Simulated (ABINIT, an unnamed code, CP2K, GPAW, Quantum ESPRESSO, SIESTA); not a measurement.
# Cl (P1, 4 atoms in the cell) computed with different codes at matched settings

Self-consistent single point.

```
CELL_PARAMETERS angstrom
      2.24000    -3.12000     0.00000
      2.24000     3.12000     0.00000
      0.00000     0.00000     8.26000
ATOMIC_POSITIONS crystal
  Cl 0.87731 0.88016 0.89943
  Cl 0.62048 0.61789 0.39772
  Cl 0.38146 0.37820 0.60284
  Cl 0.12075 0.12376 0.10000
```

All programs got the same cell, k-point mesh and kind of occupations (in the unnamed code's words: kpoints.mp_grid.grid = 7 7 3; scf.occupations.method = fermi_dirac; scf.occupations.width = 0.02 eV); potentials, basis and cutoffs are each program's usual ones.

| code | model | pressure (GPa) | largest force (eV/Å) | gap on the mesh (eV) | cutoff |
|---|---|---|---|---|---|
| Quantum ESPRESSO | PBE, PseudoDojo standard norm-conserving (PBE) pseudopotentials | 1.39 | 0.614 | 2.539 | 60 Ry |
| unnamed code | PBE, PAW files | 1.45 | 0.632 | 2.560 | default |
| GPAW | PBE, GPAW PAW datasets PBE (gpaw-data 1.0.1) | 1.39 | 0.710 | 2.558 | 550 eV |
| CP2K | PBE, GPW, DZVP-MOLOPT-SR-GTH basis, GTH-PBE potentials (GTH_POTENTIALS) | 1.40 | 0.727 | 2.456 | grid 400 Ry |
| SIESTA | GGA PBE, numerical atomic orbitals TZP, PseudoDojo PBE standard norm-conserving potentials (rewritten from UPF to PSML) | 0.81 | 1.328 | 2.558 | grid 300 Ry |
| ABINIT | PBE, norm-conserving pseudopotentials (PseudoDojo nc-sr-05 PBE standard) | 1.38 | 0.614 | 2.539 | 29 Ha |

Size of the force on each atom (eV/Å): Sizes of forces hide their directions.

```tsv
code	Cl1	Cl2	Cl3	Cl4
Quantum ESPRESSO	0.611	0.207	0.205	0.614
unnamed code	0.63	0.222	0.220	0.632
GPAW	0.708	0.293	0.290	0.710
CP2K	0.724	0.310	0.308	0.727
SIESTA	1.325	0.881	0.879	1.328
ABINIT	0.611	0.207	0.205	0.614
```

Gaps are read on the mesh.

The spread over the programs that give each value: pressure within 0.64 GPa; largest force within 0.714 eV/Å.

The starting cell has typed, rounded lattice constants, without a prior relaxation at this level. Its atoms were displaced at random from the sites of space group no. 64.

Task: Why do the programs differ, and what cannot be compared?

Result: Differences of this kind can come from the potentials, where these differ, and from what each basis and cutoff leave unconverged. The zero of total energies and Fermi levels follows the potentials and each program's conventions, so they are not compared here. CP2K and SIESTA use small atom-centred bases, whose incompleteness enters pressures, forces and empty levels differently from a plane-wave cutoff. The unnamed code's pressure is given at a fixed set of plane waves, as the other plane-wave codes print theirs. In the force vectors, GPAW (by 0.088), CP2K (by 0.104) and SIESTA (by 0.706) lie more than 0.08 eV/Å from the median of the plane-wave programs.

Left out of this page: FLEUR (stopped by limits of time or memory).

The unnamed code is an electronic-structure program.

Keys are those of the unnamed code.
